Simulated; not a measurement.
Base system: FeCo in the CsCl type structure (space group Pm-3m, No. 221; a = 2.837 Å; ferromagnetic; relaxed with 0.1 eV smearing).

Method: r2SCAN, no SOC.

Before the change:

| Property | Result |
|---|---|
| Pressure | 0.0 GPa |
| Largest site moment | 3.08 μB |
| Magnetic state | ferromagnetic |
| Band gap | zero |

It is then changed as follows: an isotropic linear strain of +4.18 %; the atoms relax in the strained cell.

**Question.** What happens to the pressure?

**Answer.** The pressure goes from zero to -18.6 GPa.

**Question.** What does the calculation give for the largest site moment after the change?

**Answer.** The largest site moment grows by 0.13 μB (3.08 μB → 3.21 μB).

**Question.** Estimate the effect on the magnetic state.

**Answer.** The magnetic state remains ferromagnetic.

**Question.** What happens to the band gap?

**Answer.** The band gap is still zero.

The magnetic state is the one reached from the starting moments; the real material's order can differ, and small cells can't hold many antiferromagnetic ones. Whether these cells are dynamically stable was not tested.
